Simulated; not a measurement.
Consider interstitial Li in tetragonal SrTiO3, charge state +1. The step: a concerted move, in which Li travels most; the atom moves 2.76 Å along (0.26, -0.24, 0.24) of the unit cell; the moving atom starts with neighbours 2 O at 1.90, 2 O at 1.91; Sr at 2.38, Sr at 2.40 Å and ends with O at 1.89, 3 O at 1.91; Sr at 2.31, Sr at 2.34 Å. A PBE band (plane-wave PAW, one k-point at (0.250, 0.250, 0.250), 80 host sites, 242 SCF runs with any check of the saddle's order, static, no finite-size correction) gives a forward barrier of 0.52 eV. The saddle point's order was not checked. The charge state is imposed; whether it is stable for some Fermi level was not computed. Sites that were not tried may lie lower.

Single points at the band's start and saddle point can refine it. Rough cost of one point, in units of the band's mean SCF on the same machine:

| Level | Cost of one point |
|---|---|
| PBE, a 2×2×2 k-point mesh shifted by half a step | about 4 |
| r2SCAN at 500 eV, one k-point at (0.250, 0.250, 0.250) | about 2 |

Question: Which of these move the barrier by more than 0.1 eV, and how far does each move it?

Answer: PBE, a 2×2×2 k-point mesh shifted by half a step: +0.01 eV; r2SCAN at 500 eV, one k-point at (0.250, 0.250, 0.250): +0.14 eV. Each functional is compared with PBE at the same k-points.

The program is a code for electronic structure.
